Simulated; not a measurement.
What uniaxial strain ε_zz = +3.00 % does to NaF

Consider NaF in the rock salt structure (space group Fm-3m, No. 225; a = 4.701 Å). Axes: x, y, z lie along the cube axes.

One thing is altered: uniaxial strain ε_zz = +3.00 %, all other strain components held at zero, atoms relaxed at fixed cell.

All numbers come from PBE, without spin-orbit coupling. Γ-centred 12×12×12 mesh, Fermi–Dirac width 0.05 eV.

The volume per atom increases by 0.39 Å³ (12.99 Å³ → 13.38 Å³) and the space group goes from Fm-3m (No. 225) to I4/mmm (No. 139). The shortest interatomic distance remains 2.351 Å and the energy increases by 2.9 meV/atom. The band gap shrinks by 0.154 eV, from 6.09 eV to 5.93 eV and the gap character stays direct at Γ. The electron mass changes from 0.56 mₑ (at Γ) to 0.57 mₑ (at Γ) and the valence-band top at Γ (three highest levels, from the VBM) goes from 0.00, 0.00, 0.00 eV to 0.00, -0.01, -0.01 eV. The stress (xx, yy, zz, yz, xz, xy; compression positive) is (-0.62, -0.62, -2.21, 0.00, 0.00, 0.00) GPa.

Cost of the whole job for the changed cell (relaxation, final SCF and bands): roughly 10 core-seconds.

Effective masses come from finite differences of ±0.01 Å⁻¹. Stability against distortions was not tested. k-point labels follow each cell's own Brillouin zone.
